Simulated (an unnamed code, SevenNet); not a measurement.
Lattice parameter a of spinel CdAl2O4 at several levels of theory

No measured value is used here.

| level (code) | value (Å) |
|---|---|
| SevenNet-l3i5 | 8.472 |
| LDA (unnamed code) | 8.295 |
| PBE (unnamed code) | ___ |
| PBE-D3(BJ) (unnamed code) | 8.410 |
| PBE-D4 (unnamed code) | 8.405 |
| rVV10 (unnamed code) | ___ |
| r²SCAN (unnamed code) | 8.375 |
| PBE0 (unnamed code) | 8.366 |

Problem. Fill in the missing entries.

Solution. 
- PBE (unnamed code), value (Å): 8.465
- rVV10 (unnamed code), value (Å): 8.481

Cutoffs and k meshes differ between the levels. The unnamed code's density-functional and Hartree–Fock values are scalar-relativistic unless marked +SOC, with PAW data made under PBE.

Machine-learned potentials (SevenNet-l3i5) are trained on DFT data: a solid inside that data is no test of them.
